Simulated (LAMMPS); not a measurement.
An MD run on a melt made from Cu (fcc) with 50 % of Cu sites Ni, 4000 atoms, at 1770 K and 0 GPa, brought to that temperature within a few picoseconds.

Model: classical MD, pair style eam/alloy, file CuNi.eam.alloy; code LAMMPS.

Give g(r) against r (Å) as the simulation yields it.

State found: liquid.
```csv
r (Å),"g(r), Cu-Ni","g(r), Cu-Cu","g(r), Ni-Ni"
1.860,0.000,0.000,0.000
1.900,0.000,0.002,0.002
1.940,0.001,0.008,0.011
1.980,0.009,0.023,0.022
2.020,0.027,0.064,0.087
2.060,0.064,0.160,0.202
2.100,0.176,0.326,0.425
2.140,0.376,0.538,0.743
2.180,0.612,0.871,1.11
2.220,0.941,1.28,1.47
2.260,1.32,1.63,1.93
2.300,1.69,1.99,2.24
2.340,2.05,2.31,2.42
2.380,2.27,2.43,2.57
2.420,2.52,2.58,2.69
2.460,2.61,2.58,2.60
2.500,2.57,2.63,2.49
2.540,2.54,2.47,2.36
2.580,2.40,2.30,2.20
2.620,2.23,2.18,1.98
2.660,2.11,2.05,1.85
2.700,1.94,1.82,1.65
2.740,1.78,1.72,1.56
2.780,1.62,1.55,1.40
2.820,1.50,1.40,1.27
2.860,1.36,1.26,1.14
2.900,1.20,1.19,1.06
2.940,1.11,1.09,0.945
2.980,1.03,0.992,0.913
3.020,0.941,0.934,0.790
3.060,0.874,0.843,0.768
3.100,0.812,0.794,0.726
3.140,0.766,0.726,0.724
3.180,0.752,0.710,0.645
3.220,0.706,0.665,0.641
3.260,0.665,0.630,0.645
3.300,0.633,0.640,0.619
3.340,0.634,0.595,0.622
3.380,0.629,0.583,0.607
3.420,0.615,0.585,0.591
3.460,0.594,0.553,0.579
3.500,0.590,0.582,0.573
3.540,0.594,0.573,0.604
3.580,0.585,0.577,0.628
3.620,0.607,0.596,0.604
3.660,0.609,0.592,0.626
3.700,0.628,0.617,0.634
3.740,0.667,0.624,0.669
3.780,0.667,0.647,0.701
3.820,0.682,0.658,0.751
3.860,0.731,0.713,0.778
3.900,0.763,0.706,0.797
3.940,0.798,0.795,0.825
3.980,0.831,0.821,0.881
4.020,0.858,0.861,0.899
4.060,0.894,0.894,0.978
4.100,0.927,0.937,0.978
4.140,0.968,0.966,1.08
4.180,1.01,0.984,1.07
4.220,1.04,1.03,1.13
4.260,1.08,1.10,1.14
4.300,1.10,1.10,1.18
4.340,1.13,1.18,1.20
4.380,1.14,1.18,1.22
4.420,1.17,1.20,1.23
4.460,1.20,1.22,1.24
4.500,1.24,1.25,1.28
4.540,1.24,1.28,1.27
4.580,1.24,1.29,1.30
4.620,1.24,1.28,1.29
4.660,1.24,1.29,1.29
4.700,1.25,1.28,1.27
4.740,1.24,1.27,1.25
4.780,1.22,1.29,1.25
4.820,1.22,1.26,1.22
4.860,1.20,1.24,1.22
4.900,1.16,1.22,1.21
4.940,1.17,1.22,1.18
4.980,1.13,1.19,1.15
5.020,1.11,1.15,1.14
5.060,1.08,1.15,1.08
5.100,1.06,1.09,1.07
5.140,1.04,1.06,1.04
5.180,1.02,1.03,1.00
5.220,0.971,1.03,0.981
5.260,0.940,0.997,0.960
5.300,0.932,0.978,0.944
5.340,0.915,0.945,0.911
5.380,0.892,0.912,0.903
5.420,0.893,0.904,0.899
5.460,0.851,0.900,0.868
5.500,0.861,0.868,0.851
5.540,0.840,0.877,0.868
5.580,0.844,0.839,0.835
5.620,0.833,0.834,0.855
5.660,0.848,0.833,0.850
5.700,0.834,0.828,0.840
5.740,0.833,0.846,0.832
5.780,0.835,0.832,0.853
5.820,0.848,0.849,0.856
5.860,0.841,0.849,0.861
5.900,0.862,0.857,0.889
5.940,0.880,0.866,0.884
```

Caution: a run this short can hold a crystal over, or a liquid under, the potential's melting point.
